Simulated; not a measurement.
Consider a 24-atom cell of (Hf,Ce)O2 started in the tetragonal zirconia type structure, site fractions Hf 0.250, Ce 0.750, short-range order -0.11 among the nearest mixed sites of the first mixed sublattice (0 is random, a negative value favours unlike neighbours), space group Pc at the end, its cell sheared by up to 5° against the end member's. Its start:

```yaml
crystal:
  lattice:
    - [3.79429, 3.81953, 0.00299]
    - [-3.82429, 3.84958, 0.00411]
    - [-0.00156, 0.01007, 10.86286]
  atoms:
    - { symbol: Ce, position: [0.50262, 0.00312, 0.24888] }
    - { symbol: Hf, position: [0.49611, 0.00555, 0.74854] }
    - { symbol: Ce, position: [0.00279, 0.50391, 0.24898] }
    - { symbol: Ce, position: [0.00345, 0.50618, 0.75541] }
    - { symbol: Ce, position: [0.00340, 0.00743, 0.99682] }
    - { symbol: Ce, position: [0.00258, 0.00345, 0.50368] }
    - { symbol: Hf, position: [0.49747, 0.50952, 0.00472] }
    - { symbol: Ce, position: [0.50310, 0.50226, 0.50363] }
    - { symbol: O, position: [0.24093, 0.76911, 0.13227] }
    - { symbol: O, position: [0.27955, 0.77875, 0.64336] }
    - { symbol: O, position: [0.77277, 0.23070, 0.13754] }
    - { symbol: O, position: [0.72806, 0.22571, 0.64667] }
    - { symbol: O, position: [0.25051, 0.74919, 0.38592] }
    - { symbol: O, position: [0.26803, 0.70717, 0.89078] }
    - { symbol: O, position: [0.75420, 0.25730, 0.38727] }
    - { symbol: O, position: [0.75104, 0.32162, 0.89819] }
    - { symbol: O, position: [0.27855, 0.28031, 0.10818] }
    - { symbol: O, position: [0.23792, 0.26870, 0.61933] }
    - { symbol: O, position: [0.73058, 0.72694, 0.10623] }
    - { symbol: O, position: [0.77342, 0.72986, 0.61500] }
    - { symbol: O, position: [0.25306, 0.25004, 0.36632] }
    - { symbol: O, position: [0.26333, 0.20595, 0.85965] }
    - { symbol: O, position: [0.75180, 0.75704, 0.36506] }
    - { symbol: O, position: [0.75385, 0.82178, 0.85473] }
```

Computed with PBE (plane waves to 420 eV, PAW). Spin–orbit coupling is left out; the runs are not spin-polarised; PBE gaps are too small against experiment; cerium has no Hubbard term. Its k-point mesh 5×5×2, Fermi–Dirac width 0.01 eV.

Q: Predict the alloy's volume, bond lengths and gap.

A: 
```
Quantity                                                                                                                                                                                                                            Result
--------------------------------------------------------  --------------------------------------------------------------------------------------------------------------------------------------------------------------------------------
volume per atom                                                                                                                                                                                                                   13.17 Å³
Ce–O bonds (within 1.22 times the sum of covalent radii)                                                                                                                                      2.368 Å on average, from 2.139 to 2.542 (48)
Hf–O bonds (within 1.22 times the sum of covalent radii)                                                                                                                                      2.197 Å on average, from 2.091 to 2.353 (14)
check of the structure type                               not passed: over a tenth of the atoms count other neighbours than the ideal type within 1.2 times their shortest bond (scaled by covalent radii), so no mixing enthalpy is given
PBE gap over the mesh and listed points off it                                                                                                                                                                                     1.84 eV
```
